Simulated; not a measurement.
# Unnamed-code run on Lu₂C (R-3m, 3 atoms in the cell): self-consistent single point

Level of theory: PBEsol, PAW files made with PBE (plane waves; the unnamed code).

Input:

Unnamed-code input:
```yaml
# Lu2C
crystal:
  lattice:
    - [1.747255, 1.008778, 5.837680]
    - [-1.747255, 1.008778, 5.837680]
    - [0.000000, -2.017556, 5.837680]
  atoms:
    - { symbol: Lu, position: [0.240829, 0.240829, 0.240829] }
    - { symbol: Lu, position: [0.759171, 0.759171, 0.759171] }
    - { symbol: C, position: [0.500000, 0.500000, 0.500000] }
kpoints:
  mp_grid:
    grid: [9, 9, 9]
hamiltonian:
  xc: pbesol
  pseudopotentials:
    paw: { folder: ./paw }
    kind: paw
scf:
  occupations:
    method: gaussian
    width: 0.1
output:
  forces: true
  eigenvalues: true
  stress: true
```

Output (repeated stretches shortened):

```
WARN basis.ecutwfc = 420 eV, the default
WARN dft: RAYON_NUM_THREADS=1 ignored (pool sized by the plan → 1); use --threads N
basis.fft_grid_basis auto: the FFT boxes are laid along the combinations [[1, 0, -1], [0, 1, -1], [0, 0, 1]] of the cell's own vectors, 3.495, 3.495 and 6.176 …
Pseudopotentials: kind: paw
Pseudopotential: Lu, paw, valence charge 25
Pseudopotential: C, paw, valence charge 4
Crystal: 3 atoms, lattice volume = 61.737 Å³
Basis set: ecut = 420 eV, 1213 PW (Γ), FFT grids on a1−a3, a2−a3, a3, exchange–correlation on 48×48×90 points (8 copies of the dense FFT grid, shifted against one another)
Bands: 33, of which v1, the nominal top of the filled ones, is band 27 counted from 1 (26 counted from 0)
Symmetry: 12 space group operations
Space group: R-3m (ITA 166), of the structure as read, at distance tolerance 4.0e-5 Å
k-points: 85 of 729
PAW frozen core: Lu, regenerated for the run's functional, and the local potential with it
PAW frozen core: C, regenerated for the run's functional, and the local potential with it
Initial density: superposition of atomic densities (chi_scale 0.1, normalization cell, long waves kept (reshape's long-wave potential 0.07 eV rms))
Initial wavefunctions: pseudopotential atomic-orbital guess
Eigensolver: davidson
Functional: x = pbesol(κ = 0.804, μ = 0.12345679012345678), c = pbesol(β = 0.046)
SCF iter   1: F=—  HF=-29473.062701 eV  |F-HF|=—  |Δ(HF+E_count)|=         —  Δρ=5.97e-2  dr2=5.04e0  ethr=3.10e-3  ⟨swp⟩=5.6  Hψ=12990  notcnv=0
all-band conjugate gradients solve this SCF's bands
preconditioner: auto → Kerker (q_TF=auto, 2.668 Å⁻¹)
SCF iter   2: F=—  HF=-29472.237343 eV  |F-HF|=—  |Δ(HF+E_count)|=   8.25e-1  Δρ=2.65e-2  dr2=1.12e0  ethr=3.10e-3  ⟨swp⟩=3.7  Hψ=6242  notcnv=0  defer=111
SCF iter   3: F=—  HF=-29472.092793 eV  |F-HF|=—  |Δ(HF+E_count)|=   1.45e-1  Δρ=1.31e-2  dr2=2.17e-1  ethr=2.07e-3  ⟨swp⟩=3.3  Hψ=5832  notcnv=0  defer=111
SCF iter   4: F=—  HF=-29472.031121 eV  |F-HF|=—  |Δ(HF+E_count)|=   6.17e-2  Δρ=9.90e-3  dr2=9.98e-2  ethr=4.02e-4  ⟨swp⟩=3.5  Hψ=7479  notcnv=0  defer=111
SCF iter   5: F=—  HF=-29472.004523 eV  |F-HF|=—  |Δ(HF+E_count)|=   2.66e-2  Δρ=2.56e-3  dr2=9.60e-3  ethr=1.85e-4  ⟨swp⟩=2.7  Hψ=5587  notcnv=0  defer=112
SCF iter   6: F=—  HF=-29472.003214 eV  |F-HF|=—  |Δ(HF+E_count)|=   1.31e-3  Δρ=1.10e-3  dr2=5.89e-4  ethr=1.78e-5  ⟨swp⟩=3.0  Hψ=5923  notcnv=0  defer=112
SCF iter   7: F=—  HF=-29472.003532 eV  |F-HF|=—  |Δ(HF+E_count)|=   3.18e-4  Δρ=4.17e-4  dr2=3.25e-4  ethr=1.09e-6  ⟨swp⟩=3.0  Hψ=5360  notcnv=0  defer=112
SCF iter   8: F=—  HF=-29472.003449 eV  |F-HF|=—  |Δ(HF+E_count)|=   8.29e-5  Δρ=8.42e-5  dr2=4.91e-6  ethr=6.02e-7  ⟨swp⟩=2.0  Hψ=4576  notcnv=0  defer=112
SCF iter   9: F=—  HF=-29472.003460 eV  |F-HF|=—  |Δ(HF+E_count)|=   1.06e-5  Δρ=4.63e-5  dr2=7.87e-7  ethr=9.10e-9  ⟨swp⟩=3.7  Hψ=7193  notcnv=0  defer=112
SCF iter  10: F=—  HF=-29472.003460 eV  |F-HF|=—  |Δ(HF+E_count)|=   1.82e-8  Δρ=3.45e-5  dr2=5.55e-7  ethr=1.46e-9  ⟨swp⟩=3.4  Hψ=6814  notcnv=0  defer=112
SCF iter  11: F=-29472.003460 eV  HF=-29472.003460 eV  |F-HF|=3.15e-8  |Δ(HF+E_count)|=   7.44e-8  Δρ=7.93e-6  dr2=3.22e-8  ethr=1.85e-10  ⟨swp⟩=14.7  Hψ=22890  notcnv=0
SCF 1 converged in 11 iterations: F = -29472.003460 eV  dr2 = 3.22e-8
SCF converged after 11 iterations
Free energy (F): -29472.003460 eV
Harris-Foulkes:  -29472.003460 eV  (|F-HF|=3.15e-8)
Internal energy: -29471.989749 eV  (E = F + TS)
E sigma→0 (E₀):  -29471.996604 eV
Entropy (-TS):   -0.013711 eV (-4.570 meV/atom)
Fermi energy:    13.478512 eV
--- Per-component energies (eV) ---
  E_band       = 41.726932
  E_kinetic    = 924.441402
  E_local      = -14051.512582  (includes V_loc(G=0)·N_el)
  E_nonlocal   = 1391.742294
  E_hartree    = 5897.794429
  E_xc         = -460.297672
  E_vxc        = -563.264398  (∫ρ·V_xc dr)
  E_paw        = -14695.656850  (= ΣΔE_a)
  E_vpaw       = 544.745834  (= ΣTr[D̂ρ^β])
  E_aug_tail   = -0.000018  (compensation charges beyond the density's cutoff)
  E_ewald      = -8480.905621
  E_core_change = 2.404870  (= ΣΔE_core)
  E_smearing   = -0.013711  (= −TS)
  E_closure    = -0.000000  (closes the sum)
  Σ components = -29472.003460   (vs F -29472.003460, Δ=0.00e0)
--- Forces (eV/Å), atoms counted from 1 ---
  atom   1  Lu     0.00000000    -0.00000000    -0.03776741
  atom   2  Lu     0.00000000     0.00000000     0.03776741
  atom   3  C      0.00000000     0.00000000    -0.00000000
  max |Σ_I F_I| component: 1.39e-17 eV/Å
--- Stress (GPa, compression-positive) ---
       -2.919735       0.000000       0.000000
        0.000000      -2.919735      -0.000000
        0.000000      -0.000000      -1.597620
  P = ⅓ Tr σ = -2.4790 GPa (-24.790 kbar)
  The stress holds the Pulay correction. Without it, at fixed plane waves, as pw.x and ABINIT print it: P = -2.5776 GPa
--- Band table (eV; the first three rows and the last of 85) ---
  k-point 0: bands = ["-41.9647", "-41.9310", "-12.9599", "-12.5127", "-12.5127", "-12.4446", "-12.4446", "-12.4331", "3.4553", "8.9954", "9.1635", "9.1635", "9.1966", "9.2048", "9.2531", "9.2531", "9.2842", "9.3215", "9.3215", "9.3330", "9.3358", [...]
  k-point 1: bands = ["-41.9617", "-41.9298", "-12.9423", "-12.5651", "-12.5264", "-12.4880", "-12.4520", "-12.4344", "3.6075", "9.0601", "9.1400", "9.1707", "9.2108", "9.2173", "9.2517", "9.2554", "9.2890", "9.3158", "9.3188", "9.3255", "9.3271", [...]
  k-point 2: bands = ["-41.9537", "-41.9272", "-12.9005", "-12.6858", "-12.5882", "-12.5600", "-12.4718", "-12.4522", "3.9793", "9.1022", "9.1617", "9.1891", "9.2276", "9.2485", "9.2554", "9.2608", "9.2951", "9.2982", "9.3051", "9.3072", "9.3144", [...]
  k-point 84: bands = ["-41.9584", "-41.9332", "-12.8596", "-12.5913", "-12.5214", "-12.5062", "-12.4805", "-12.4572", "3.7579", "8.7354", "9.1623", "9.1756", "9.2228", "9.2359", "9.2604", "9.2685", "9.2767", "9.3054", "9.3084", "9.3140", "9.3143", [...]
```

The run converged in 11 iterations.

The starting cell comes from a database of computed structures (which also holds hypothetical and non-ambient phases and stackings), without a prior relaxation at this level. Spin-orbit coupling is off. The unnamed code's pressure includes its estimate of the finite-basis (Pulay) stress.
